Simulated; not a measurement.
## Polytypes of InAs

Each stacking of close-packed layers was relaxed in full (another structure type may lie lower); h and c name layers with hexagonal and cubic neighbours, and n counts the layers along c. The k-point meshes leave errors of the order of half a meV per atom in these differences.

Levels used, each named beside its values: PBE (plane waves to 420 eV, PAW); HSE06 (plane waves to 420 eV, PAW). Geometries and values that name no level are of the first. Spin–orbit coupling is left out; PBE gaps are too small against experiment. HSE06 ran on meshes of its own (6×6×2, 6×6×3); its edges and gaps are taken over the mesh and over extra points off it, mostly where PBE has its edges.

```csv
"polytype (h, c layers)",hexagonality (%),space group,a (Å),c/(n a),"E − E(3C), PBE (meV/atom)",PBE gap (eV),HSE06 gap (eV)
7H (hcccchc),29,P3m1,4.372,0.8180,+2.5,–,–
12R (hcch),50,R3m,4.370,0.8190,+4.3,0.00,–
4H (hchc),50,P6_3mc,4.369,0.8192,+4.4,–,0.15
24R (hcccchhh),50,R3m,4.370,0.8191,+4.3,–,–
7H (hcchhch),57,P3m1,4.369,0.8195,+5.0,–,–
2H (hh),100,P6_3mc,4.365,0.8215,?,–,0.17
```

Problem. Some entries are withheld; supply them.

Solution. 
- 2H (hh), E − E(3C), PBE (meV/atom): +8.6
